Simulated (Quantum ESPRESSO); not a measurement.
## Quantum ESPRESSO run on WC (P-6m2, 2 atoms in the cell): self-consistent single point

Method of the run: PBE, PseudoDojo standard norm-conserving (PBE) pseudopotentials (plane waves; Quantum ESPRESSO 7.5).

This input was run:

```fortran
&CONTROL
  calculation = 'scf'
  prefix = 'WC'
  outdir = './tmp/'
  pseudo_dir = './'
  tprnfor = .true.
  tstress = .true.
/
&SYSTEM
  ibrav = 0
  nat = 2
  ntyp = 2
  ecutwfc = 85
  occupations = 'smearing'
  smearing = 'gaussian'
  degauss = 0.0099958
/
&ELECTRONS
  conv_thr = 1.0d-9
/
ATOMIC_SPECIES
W    183.8400  W.upf
C     12.0110  C.upf
ATOMIC_POSITIONS {angstrom}
W     0.0000000000    0.0000000000    0.0000000000
C     1.4609200965    0.8434626110    1.4222755000
K_POINTS {automatic}
10 10 9  0 0 0
CELL_PARAMETERS {angstrom}
   2.9218401929     0.0000000000     0.0000000000
  -1.4609200965     2.5303878329     0.0000000000
   0.0000000000     0.0000000000     2.8445510000
```

Output (repeated stretches shortened):

```
     Message from routine setup:
     using ibrav=0 with symmetry is DISCOURAGED, use correct ibrav instead
     G-vector sticks info
     --------------------
     sticks:   dense  smooth     PW     G-vecs:    dense   smooth      PW
     Sum         721     721    211                15019    15019    2459

     bravais-lattice index     =            0
     lattice parameter (alat)  =       5.5215  a.u.
     unit-cell volume          =     141.9234 (a.u.)^3
     number of atoms/cell      =            2
     number of atomic types    =            2
     number of electrons       =        18.00
     number of Kohn-Sham states=           13
     kinetic-energy cutoff     =      85.0000  Ry
     charge density cutoff     =     340.0000  Ry
     scf convergence threshold =      1.0E-09
     mixing beta               =       0.7000
     number of iterations used =            8  plain     mixing
     Exchange-correlation= PBE
                           (   1   4   3   4   0   0   0)

     crystal axes: (cart. coord. in units of alat)
               a(1) = (   1.000000   0.000000   0.000000 )
               a(2) = (  -0.500000   0.866025   0.000000 )
               a(3) = (   0.000000   0.000000   0.973548 )

     reciprocal axes: (cart. coord. in units 2 pi/alat)
               b(1) = (  1.000000  0.577350 -0.000000 )
               b(2) = (  0.000000  1.154701  0.000000 )
               b(3) = (  0.000000 -0.000000  1.027171 )

     ./W.upf
     Pseudo is Norm-conserving + core correction, Zval = 14.0
     Using radial grid of 1396 points,  8 beta functions with:

     ./C.upf
     Pseudo is Norm-conserving + core correction, Zval =  4.0
     Using radial grid of 1248 points,  4 beta functions with:

     atomic species   valence    mass     pseudopotential
     W                14.00   183.84000     W ( 1.00)
     C                 4.00    12.01100     C ( 1.00)

     12 Sym. Ops. (no inversion) found

   Cartesian axes

     site n.     atom                  positions (alat units)
         1        W      tau(   1) = (   0.0000000   0.0000000   0.0000000  )
         2        C      tau(   2) = (   0.5000000   0.2886751   0.4867739  )

     number of k points=    70  Gaussian smearing, width (Ry)=  0.0100
                       cart. coord. in units 2pi/alat
        k(    1) = (   0.0000000   0.0000000   0.0000000), wk =   0.0022222
        k(    2) = (   0.0000000   0.0000000   0.1141301), wk =   0.0044444
        k(    3) = (   0.0000000   0.0000000   0.2282602), wk =   0.0044444
   [... 67 lines left out ...]

     Dense  grid:    15019 G-vectors     FFT dimensions: (  36,  36,  32)

     Initial potential from superposition of free atoms

     starting charge      17.9994, renormalised to      18.0000

     Self-consistent Calculation

     iteration #  1     ecut=    85.00 Ry     beta= 0.70
     Davidson diagonalization with overlap
     ethr =  1.00E-02,  avg # of iterations =  2.0

     total energy              =    -163.53157992 Ry
     estimated scf accuracy    <       0.45514570 Ry

     iteration #  2     ecut=    85.00 Ry     beta= 0.70
     Davidson diagonalization with overlap
     ethr =  2.53E-03,  avg # of iterations =  2.1

     total energy              =    -163.61767089 Ry
     estimated scf accuracy    <       0.89168682 Ry

     iteration #  3     ecut=    85.00 Ry     beta= 0.70
     Davidson diagonalization with overlap
     ethr =  2.53E-03,  avg # of iterations =  2.0

     total energy              =    -163.77249254 Ry
     estimated scf accuracy    <       0.00364106 Ry

   [... 5 blocks of this kind left out ...]

     iteration #  9     ecut=    85.00 Ry     beta= 0.70
     Davidson diagonalization with overlap
     ethr =  3.31E-09,  avg # of iterations =  2.0

     total energy              =    -163.77532867 Ry
     estimated scf accuracy    <          3.6E-09 Ry

     iteration # 10     ecut=    85.00 Ry     beta= 0.70
     Davidson diagonalization with overlap
     ethr =  1.98E-11,  avg # of iterations =  4.0

     End of self-consistent calculation

          k = 0.0000 0.0000 0.0000 (  1845 PWs)   bands (ev):

   -53.8107 -17.7899 -17.6952 -17.6952   5.8735  16.0019  16.9289  16.9289
    20.3217  23.4099  23.4099  25.7709  25.7709

          k = 0.0000 0.0000 0.1141 (  1863 PWs)   bands (ev):

   -53.8061 -17.8777 -17.6877 -17.6877   6.1681  15.8240  17.0633  17.0633
    20.3151  22.5161  22.5161  26.2356  26.2356

   [... 68 blocks of this kind left out ...]

     the Fermi energy is    20.2255 ev

!    total energy              =    -163.77532868 Ry
     estimated scf accuracy    <          2.4E-10 Ry
     smearing contrib. (-TS)   =      -0.00015008 Ry
     internal energy E=F+TS    =    -163.77517860 Ry

     The total energy is F=E-TS. E is the sum of the following terms:
     one-electron contribution =     -12.54433133 Ry
     hartree contribution      =      17.66113770 Ry
     xc contribution           =     -37.45990118 Ry
     ewald contribution        =    -131.43208378 Ry

     convergence has been achieved in  10 iterations

     Forces acting on atoms (cartesian axes, Ry/au):

     atom    1 type  1   force =     0.00000000    0.00000000    0.00000000
     atom    2 type  2   force =    -0.00000000   -0.00000000    0.00000000

     Total force =     0.000000     Total SCF correction =     0.000000

          total   stress  (Ry/bohr**3)                   (kbar)     P=        5.53
   0.00003103   0.00000000  -0.00000000            4.56        0.00       -0.00
   0.00000000   0.00003103  -0.00000000            0.00        4.56       -0.00
   0.00000000   0.00000000   0.00005083            0.00        0.00        7.48

   JOB DONE.
```

The run converged in 10 iterations.

The starting cell comes from a database of computed structures (which also holds hypothetical and non-ambient phases and stackings), without a prior relaxation at this level. Its lattice was rescaled by a random factor within 2.5 % of one. Spin polarisation is off.
